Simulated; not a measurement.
**bixbyite In2O3: the defect Al_In**

Method: PBE, PAW (plane waves to 420 eV). The supercell holds 80 host sites (1×1×1 repeats of a cell of 80 atoms), with a 2×2×2 Γ-centred k-point sampling for the final energies. Site at the start: the In site of C3i symmetry (Wyckoff 8b). Energies of charged states are corrected for periodic images (point charge plus alignment at distant sites). Dielectric constants: PBE linear response of the host. Host gap at this level: 0.93 eV. A cell of this size leaves errors of a few tenths of an eV. PBE underestimates the host's gap, which shifts levels and can delocalise carriers. Spin–orbit coupling is left out, which matters little for these band edges (O 2p and In 5s). Each state is the lowest found from its start.

Formation energies E_f are given with the Fermi level at the valence-band maximum. Chemical conditions: In-rich (Δμ(In) = 0.00 eV, Δμ(Al) = -3.56 eV, bounded by corundum; only phases computed here count, gases as isolated molecules at 0 K); O-rich (Δμ(In) = -3.89 eV, Δμ(Al) = -7.45 eV, bounded by corundum; only phases computed here count, gases as isolated molecules at 0 K). Reference phases: Al: fcc Al, In: tetragonal indium.

Charges with a result: +1, 0, −1. Others weren't obtained, and one of them could lie lower, also by skipping a charge.

| charge | moment (μB) | point group | largest move off a lattice site (Å) | image correction with alignment (eV) | E_f, In-rich (eV) | E_f, O-rich (eV) |
|---|---|---|---|---|---|---|
| +1* | 0.9 | – | 0.22 | – | – | – |
| 0 | not spin-polarised | C3i | 0.22 | 0.00 | 0.77 | 0.77 |
| −1* | quenched | C3i | 0.22 | – | – | – |

* At this level the carrier isn't localised at the defect: at charge +1 holes occupy the valence band; at charge −1 electrons occupy the conduction band. Such a state is shallow or no state of the defect, and this cell gives it no level.

Point groups are those of the whole cell at tolerances of 0.03 and 0.1 Å ("near" where only the looser one holds); none is given for unsettled states.

Starting moments that weren't kept: charge −1 began with 1 μB and ended with 0.0.

Flagged in the runs: a host whose relaxation on this sampling wasn't shown to rest, a strain field that reaches the edge of the cell, host ions not shown at rest.

All states together cost about 2.6 core-hours (a rough figure).
